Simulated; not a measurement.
Some atoms of an NVE trajectory of Ru (hcp), cell Ru48, with the crystal as the starting point, held near 4 GPa [in the run: it stayed crystalline; mean temperature 304 K (target 300 K); density 12.28 g/cm³]; time step 4.0 fs, velocity Verlet. All values below come from PBE (plane waves, PAW). On the run's last frame a denser k-mesh moved the forces by 0.084 eV/Å rms, the static pressure by 0.38 GPa and the free energy by 11 meV/atom, which is about how far such values are converged.

| atom | mass (u) | x y z (Å) | v (Å/fs) | F (eV/Å) |
|---|---|---|---|---|
| Ru16 | 101.070 | 1.18510 8.58704 5.43264 | 0.001227 0.002183 0.001549 | 0.3252 -0.7292 0.3716 |
| Ru19 | 101.070 | 2.54830 3.05606 3.26586 | 0.002198 -0.000200 -0.000114 | -0.1173 -0.2913 0.7166 |
| Ru26 | 101.070 | 2.52060 6.13947 1.18453 | 0.000238 0.000299 0.000513 | 0.8971 0.6136 -0.1644 |
| Ru37 | 101.070 | 6.57798 0.69426 7.66106 | -0.000639 -0.000345 0.000464 | 0.2344 0.0815 -0.3429 |
| Ru41 | 101.070 | 6.63893 5.35526 3.32454 | -0.002004 -0.001368 -0.003471 | -0.5629 0.6985 -0.5147 |
| Ru43 | 101.070 | 5.17618 7.73743 3.38931 | -0.002667 -0.000593 -0.001128 | 0.9924 -0.1890 -0.9951 |

Task: Give their positions one step later.

Result: x' = x + vΔt + FΔt²/(2m), with 1 eV/(Å·u) = 0.0096485 Å/fs².
| atom | x' y' z' (Å) |
|---|---|
| Ru16 | 1.19026 8.59521 5.43911 |
| Ru19 | 2.55701 3.05503 3.26595 |
| Ru26 | 2.52224 6.14114 1.18645 |
| Ru37 | 6.57560 0.69295 7.66266 |
| Ru41 | 6.63048 5.35032 3.31026 |
| Ru43 | 5.16627 7.73492 3.38404 |
